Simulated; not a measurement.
A geometry from early in the relaxation of a constructed model of the (100) surface of fcc Pt, a layer of Sc in place of the second plane (bottom of the slab: a bare face, its two planes held).

```xyz
6
Lattice="2.8072 0.0000 0.0000 0.0000 2.8072 0.0000 0.0000 0.0000 26.5000" Properties=species:S:1:pos:R:3 pbc="T T T"
Pt     1.4036     1.4036     8.0835
Pt     0.0000     0.0000    10.0685
Pt     1.4036     1.4036    12.0535
Pt     0.0000     0.0000    14.0385
Sc     1.4036     1.4036    16.2275
Pt     0.0000     0.0000    18.4165
```

Model: 6-atom slab, 10.3 Å thick at the start (thin: gaps and levels are the slab's own), 13x13x1 mesh, Fermi-Dirac 0.1 eV, dipole correction, one frame; start symmetry kept, larger cells not searched; no spin, no spin-orbit, no U.

### Question
Which of the free atoms feel forces over three tenths of the largest in PBE, and what are they? Held atoms (counted from 1): 1, 2.

### Answer


```csv
atom,Fx (eV/Å),Fy,Fz
Pt4,0.00,0.00,1.68
Pt6,0.00,0.00,-1.62
Pt3,0.00,0.00,-0.51
```
